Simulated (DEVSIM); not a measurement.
Structure: TiN/AlN/SiO2/n-Si capacitor, at 300 K.

Layer 1 from the left is AlN, thickness (nm) 5.30. Layer 2 from the left is SiO2, thickness (nm) 1.50. Layer 3 from the left is Si, thickness (nm) 17000, Nd (cm⁻³) 1.1e15.

Metal gate on the left, work function 4.7 eV. Fixed charge at the semiconductor interface 1.8e12 cm⁻² (in units of +e); interface traps 5e12 cm⁻² eV⁻¹, uniform in energy, neutral level at 0.3 of the gap above the valence band.

This is a model device: material constants are rounded textbook-type values typed into the input, and sizes, dopings and lifetimes were drawn at random. Values at 300 K.

AlN: gap (eV) 6.1, affinity (eV) 1.9, permittivity 8.5. SiO2: gap (eV) 9, affinity (eV) 0.9, permittivity 3.9. Si: gap (eV) 1.124, affinity (eV) 4.05, permittivity 11.7, Nc (cm⁻³) 2.86e19, Nv (cm⁻³) 3.1e19.

Model (solved in DEVSIM): 1D Poisson equation in equilibrium, Boltzmann statistics, complete ionisation; no quantum confinement or tunnelling. Metal contacts follow the ideal Schottky-Mott rule: no Fermi-level pinning, no interface dipoles.

**Question.** What does the simulation give for the flat-band voltage, the minimum of the low-frequency capacitance?

**Answer.** flat-band voltage 0.54 V; minimum of the low-frequency capacitance 0.423 μF/cm².
